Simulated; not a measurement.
Take Mg₂Si (space group Fm-3m, No. 225; a = 6.338 Å) as the base.

Method: r2SCAN, PAW, 500 eV (no spin-orbit coupling).

Before the change:

| Item | Result |
|---|---|
| Gap between the host's bands | 0.45 eV |

It is then changed as follows: electron doping at 2.0×10^21 cm⁻³ (0.127 per cell), with a uniform compensating background at fixed cell and a 300 K Fermi–Dirac width.

**Question.** Estimate the effect on the gap between the host's bands and Fermi level from band edge.

**Answer.** The gap between the host's bands shrinks by 0.022 eV to 0.42 eV; the Fermi level relative to the doped band's edge (positive inside the band; to 0.05 eV) amounts to +0.55 eV.

Charged cell with a jellium background: band edges are those of the host's band count, energies are not comparable with the neutral cell, and many-body gap narrowing is missing. No phonon test of stability was made.
